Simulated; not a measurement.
Take ZnO in the wurtzite structure (space group P6_3mc, No. 186; a = 3.230 Å, c = 5.214 Å) as the base. Axes: x lies along a and z along c of the hexagonal cell.

Method: plane-wave PAW DFT at the PBEsol level (unnamed code 420 eV), no spin-orbit coupling.

The change: the cell is compressed by 2.40 % along z with no lateral relaxation; the atoms relax in the strained cell.

Problem. Predict the stress tensor and what it implies for the stiffness.

Solution. Stress of the strained cell less that of the base (GPa, compression positive):
```
   2.87    0.00    0.00
   0.00    2.87    0.00
   0.00    0.00    5.15
```

Then −Δσ_ii/ε with ε = -0.0240 gives secant stiffness values (nonlinear terms included at this strain): C33 ≈ 215 GPa, C13 ≈ 120 GPa and C23 ≈ 120 GPa.

As a check, the harmonic strain energy −½ V₀ Δσ:ε is 4.5 meV/atom; the computed energy rise is 4.6 meV/atom.

No phonon test of stability was made.
